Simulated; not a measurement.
## Si on the 1x1 (111) surface of fcc Ag, one in a 2x2 cell, started at the site 'bridge Ag-Ag (span 2.9 Å)'

Computed with PBE (plane waves to 420 eV, PAW).

Set-up: 17 atoms, 7.1 Å thick at the start under the adsorbate (thin: gaps and levels are the slab's own); mesh 6x6x1; 0.1 eV smearing; dipole correction on; 8 atoms held, the rest relaxed; held to the start's symmetry, so lower structures may exist; spin-polarised, no spin-orbit, no U, no dispersion correction. The starting moment vanished. At the end it is bonded to 3 Ag. In PBE it is, or lies within 0.03 eV of, the lowest of the starts that converged.

The adsorption energy against bulk silicon (per atom, not a free atom) comes out as 1.38 eV and the work function of the top face is 4.79 eV. The change of the work function is 0.34 eV and the change of the step from the bottom to the top vacuum level, against the clean slab is 0.29 eV. The energy released by relaxation comes out as 0.51 eV. The height of the binding atom over the mean of the host atoms within 0.3 Å of the top one is 1.692 Å, the magnetic moment of the cell comes out as 0.00 μB and the nearest host atoms of the binding atom is Ag at 2.46 Å, Ag at 2.46 Å, Ag at 2.46 Å. The largest move of a host atom is 0.16 Å. The note comes out as in the relaxation the adsorbate left its starting site by 0.8 Å and the cost is roughly 50 core-minutes.

A negative adsorption energy means that the adsorbate is more stable on the surface than in its reference.
